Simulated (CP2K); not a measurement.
A self-consistent single point of a sheet of CdI₂ (3 atoms in the cell) with CP2K.

Computed with CP2K with PBE, GPW, DZVP-MOLOPT-SR-GTH basis, GTH-PBE potentials (GTH_POTENTIALS).

The change in words: lattice scaled in the plane by 0.98. Reference geometry:
```yaml
crystal:
  lattice:
    - [4.24000, 0.00000, 0.00000]
    - [-2.12000, 3.67195, 0.00000]
    - [0.00000, 0.00000, 17.44736]
  atoms:
    - { symbol: Cd, position: [0.03415, 0.01670, 0.50453] }
    - { symbol: I, position: [0.30268, 0.64991, 0.59448] }
    - { symbol: I, position: [0.66317, 0.33339, 0.40099] }
```

Reference input (self-consistent single point, DFT PBE, GPW, DZVP-MOLOPT-SR-GTH basis, GTH-PBE potentials (GTH_POTENTIALS)): CUTOFF = 500 Ry; REL_CUTOFF = 40 Ry; SMEAR/METHOD = FERMI_DIRAC; ELECTRONIC_TEMPERATURE = 1160.45 K; KPOINTS/SCHEME = MONKHORST-PACK 6 6 1; GAMMA_CENTERED = T; XC_FUNCTIONAL = PBE; Cd/BASIS_SET = DZVP-MOLOPT-SR-GTH-q12; Cd/POTENTIAL = GTH-PBE-q12; I/BASIS_SET = DZVP-MOLOPT-SR-GTH-q7; I/POTENTIAL = GTH-PBE-q7; METHOD = GPW. This run's input differs from it in these lines:

```diff
@@ -64,4 +64,4 @@
     &CELL
-      A 4.24000000 0.00000000 0.00000000
-      B -2.12000000 3.67194800 0.00000000
+      A 4.15520000 0.00000000 0.00000000
+      B -2.07760000 3.59850900 0.00000000
       C 0.00000000 0.00000000 17.44735600
```

The program printed (abridged):

```
 SCF WAVEFUNCTION OPTIMIZATION

  Step     Update method      Time    Convergence         Total energy    Change
     1 NoMix/Diag. 0.30E+00      -     1.64795251       -69.2024759888 -6.92E+01
     2 Broy./Diag. 0.30E+00      -     0.02016225       -69.1064077455  9.61E-02
     3 Broy./Diag. 0.30E+00      -     0.10854980       -69.0806451735  2.58E-02
     4 Broy./Diag. 0.30E+00      -     0.00370644       -69.0815814795 -9.36E-04
     5 Broy./Diag. 0.30E+00      -     0.00770164       -69.1069957766 -2.54E-02
     6 Broy./Diag. 0.30E+00      -     0.00186614       -69.0965701539  1.04E-02
   [... 15 lines left out ...]
    22 Broy./Diag. 0.30E+00      -     0.00000235       -69.0599246806 -1.26E-05
    23 Broy./Diag. 0.30E+00      -     0.00000216       -69.0599370040 -1.23E-05
    24 Broy./Diag. 0.30E+00      -     0.00000154       -69.0599364480  5.56E-07
    25 Broy./Diag. 0.30E+00      -     0.00000069       -69.0599321316  4.32E-06
  *** SCF run converged in    25 steps ***

  Overlap energy of the core charge distribution:               0.00000000078778
  Self energy of the core charge distribution:               -123.22413404304405
  Core Hamiltonian energy:                                     34.16345711174778
  Hartree energy:                                              31.20930293147902
  Exchange-correlation energy:                                -11.20855802510304
  Electronic entropic energy:                                  -0.00000010743450
  Fermi energy:                                                -0.04629912673078

  Total energy:                                               -69.05993213156762
  Total energy (extrapolated to T->0):                        -69.05993207785036

   [... lines left out ...]

 STRESS| Analytical stress tensor [bar]
 STRESS|                        x                   y                   z
 STRESS|      x        2.00372931084E+04  -2.55123772097E+03   1.96691779489E+03
 STRESS|      y       -2.55123772097E+03   2.31821179933E+04   1.44083134115E+03
 STRESS|      z        1.96691779489E+03   1.44083134115E+03   1.74033691204E+04
 STRESS| 1/3 Trace                                             2.02075934074E+04
```

The run converged in 25 iterations. Against the reference run the free energy rises by 38.4 meV/atom, the largest force goes from 1.135 to 1.465 eV/Å and the gap on the mesh moves little (2.384 to 2.385 eV).

The starting cell was generated: these elements placed on a structure prototype, without a prior relaxation; it need not be a known phase or ordering of this composition. Its atoms were displaced at random. For this run, on top of that: lattice scaled in the plane by 0.98. Spin-orbit coupling is off. Values carry the incompleteness of an atom-centred basis. Forces in this geometry exceed 1 eV/Å.

Cost on one core of a shared machine: roughly 50 s.
